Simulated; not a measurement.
F on the 1x1 (100) surface of rock-salt TiC (cut with top plane C + Ti), one in a 2x2 cell: adsorption energies (eV for each) against ½ F2(g) (plane waves, PAW). Structures relaxed with PBE; the other functionals are single points on them, with slab and gas at the same level. No dispersion, zero-point or thermal terms. Rows are starts at which the adsorbate stayed; left out, since it moved away, changed or didn't bind there, or the run didn't converge: bridge C-Ti (span 2.2 Å).

Host crystal: rock-salt TiC, a metal or without a clear band gap (PBE).

Slab: 33 atoms, 6.6 Å thick at the start under the adsorbate (thin: gaps and levels are the slab's own); k 5x5x1, smearing 0.1 eV, dipole-corrected; 16 atoms held, the rest relaxed; each run with such symmetry as its start has, which keeps F from moving sideways off the top and hollow sites, so these needn't be minima; no spin, no spin-orbit, no U, no dispersion correction.

| site | PBE | RPBE | r2SCAN |
|---|---|---|---|
| top C | -1.61 | -1.46 | -1.67 |
| top Ti | -2.83 | -2.74 | -3.08 |
| hollow C-C-Ti-Ti | -2.28 | -2.11 | -2.50 |

RPBE moves the energies by 0.14 eV on average against PBE and puts 'top Ti' lowest, as PBE does. r2SCAN moves the energies by -0.17 eV on average against PBE and puts 'top Ti' lowest, as PBE does.

The program is a quantum-chemistry and plane-wave code.
